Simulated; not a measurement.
# NaF with two functionals, F → Cl

Start from NaF in the rock salt structure (space group Fm-3m, No. 225; a = 4.702 Å).

(Cell as relaxed with PBE.)

Levels (PAW): PBE (420 eV, spin-orbit coupling left out); PBEsol (420 eV, scalar-relativistic without spin-orbit coupling).

Each level relaxes its own structure.

```
base                      PBE    PBEsol
-------------------  --------  --------
volume per atom      12.99 Å³  12.40 Å³
lattice parameter a   4.702 Å   4.629 Å
band gap              6.09 eV   6.20 eV
```

Perturbation: full substitution F → Cl; the structure is relaxed again.

```json
[
 {"quantity": "electron mass", "PBE": "0.40 mₑ (at Γ)", "PBEsol": "0.39 mₑ (at Γ)"},
 {"quantity": "band gap", "PBE": "4.99 eV", "PBEsol": "5.01 eV"},
 {"quantity": "shift of the gap caused by the change", "PBE": "-1.09 eV", "PBEsol": "-1.19 eV"}
]
```

After the change to NaCl, PBE's band gap lies 0.02 eV below PBEsol's; PBE's shift of the gap caused by the change lies 0.095 eV above PBEsol's. Neither level is exact; PBEsol is the comparison here, not a measurement.

Effective masses come from finite differences of ±0.01 Å⁻¹. No phonon test of stability was made.
